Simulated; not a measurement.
Take CoSi₂ (space group Fm-3m, No. 225; a = 5.3603 Å; non-magnetic) as the base. Axes: x, y, z lie along the cube axes.

All numbers come from Kohn–Sham DFT with the PBE functional, run with PAW and 420 eV plane waves, no SOC, earlier PAW set.

Base values:

The shortest interatomic distance is 2.321 Å and the band gap comes out as zero.

Perturbation: a free-standing slab of 4 layers (12 atoms, 3 a layer) is cut normal to [111], with 15 Å of vacuum and the in-plane cell held at bulk.

Task: What does the calculation give for the shortest interatomic distance after the change?

Result: The shortest interatomic distance shrinks by 0.0335 Å, from 2.321 Å to 2.288 Å.

Task: What happens to the excess energy per area of both faces?

Result: The excess energy per area of both faces (slab less bulk energy over the cell's area: twice a surface energy) is 2.9 J/m² (uncertain by up to 0.2 J/m²).

Task: Estimate the effect on the change of the spacing d23 from its bulk value of 0.774 Å.

Result: The change of the spacing d23 from its bulk value of 0.774 Å is -1.3 %.

Task: What happens to the change of the spacing d12 from its bulk value of 0.774 Å?

Result: The change of the spacing d12 from its bulk value of 0.774 Å comes out as -13.9 %.

Task: Estimate the effect on the band gap.

Result: The band gap stays zero.

The excess energy carries the mismatch between the slab's and the bulk's meshes. Whether these cells are dynamically stable was not tested. Starting moments died away, wholly or in part, for the base; another magnetic solution may exist. All final runs are without spin polarisation. An odd electron count without spin: CoSi2.
